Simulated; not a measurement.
Reference: AlN (F-43m), r2SCAN with spin-orbit coupling, rigid bands (plane waves, PAW); axes and stresses refer to this cell.

```
AlN
1.0
    0.00000     2.18887     2.18887
    2.18887     0.00000     2.18887
    2.18887     2.18887     0.00000
Al N
1 1
Direct
  0.00000   0.00000   0.00000
  0.25000   0.25000   0.25000
```

The Seebeck coefficient, p-type 1e19 cm⁻³ is 544 μV/K and the electron conductivity mass is 0.38 mₑ. The hole conductivity mass is 1.44 mₑ.

Task: Change: biaxial stress in (111) of 4.5 GPa (compression positive). What happens to Seebeck coefficient, p-type 1e19 cm⁻³, electron conductivity mass, hole conductivity mass?

Result: Seebeck coefficient, p-type 1e19 cm⁻³ drops to 515 μV/K; electron conductivity mass moves little, to 0.38 mₑ; hole conductivity mass falls to 1.37 mₑ.

Task: Change: biaxial stress in (111) of 9 GPa (compression positive). What happens to Seebeck coefficient, p-type 1e19 cm⁻³, electron conductivity mass, hole conductivity mass?

Result: Seebeck coefficient, p-type 1e19 cm⁻³ drops to 496 μV/K; electron conductivity mass moves little, to 0.38 mₑ; hole conductivity mass drops to 1.30 mₑ.

Task: Change: hydrostatic pressure of 18 GPa (compression positive). What happens to Seebeck coefficient, p-type 1e19 cm⁻³, electron conductivity mass, hole conductivity mass?

Result: Seebeck coefficient, p-type 1e19 cm⁻³ moves little, to 550 μV/K; electron conductivity mass moves little, to 0.37 mₑ; hole conductivity mass moves little, to 1.42 mₑ.

Task: Change: hydrostatic pressure of 9 GPa (compression positive). What happens to Seebeck coefficient, p-type 1e19 cm⁻³, electron conductivity mass, hole conductivity mass?

Result: Seebeck coefficient, p-type 1e19 cm⁻³ moves little, to 547 μV/K; electron conductivity mass moves little, to 0.38 mₑ; hole conductivity mass moves little, to 1.43 mₑ.

Task: Change: uniaxial stress along [110] of 13.5 GPa (compression positive). What happens to Seebeck coefficient, p-type 1e19 cm⁻³, electron conductivity mass, hole conductivity mass?

Result: Seebeck coefficient, p-type 1e19 cm⁻³ falls to 432 μV/K; electron conductivity mass moves little, to 0.38 mₑ; hole conductivity mass decreases to 0.96 mₑ.

Task: Change: uniaxial stress along [111] of -13.5 GPa (compression positive). What happens to Seebeck coefficient, p-type 1e19 cm⁻³, electron conductivity mass, hole conductivity mass?

Result: Seebeck coefficient, p-type 1e19 cm⁻³ decreases to 488 μV/K; electron conductivity mass moves little, to 0.38 mₑ; hole conductivity mass drops to 1.29 mₑ.

Masses are for dilute carriers at 300 K, harmonic means over directions unless an axis is named. Seebeck coefficients are for the stated density at 300 K, with one relaxation time for all states and whether or not that doping can be reached. Stresses and pressures are the targets of the relaxation.  The structure type is held under load, also where the real crystal would transform.

AlN (F-43m) is not the form stable at room temperature and pressure; it is a metastable, high-pressure, high- or low-temperature or hypothetical form.
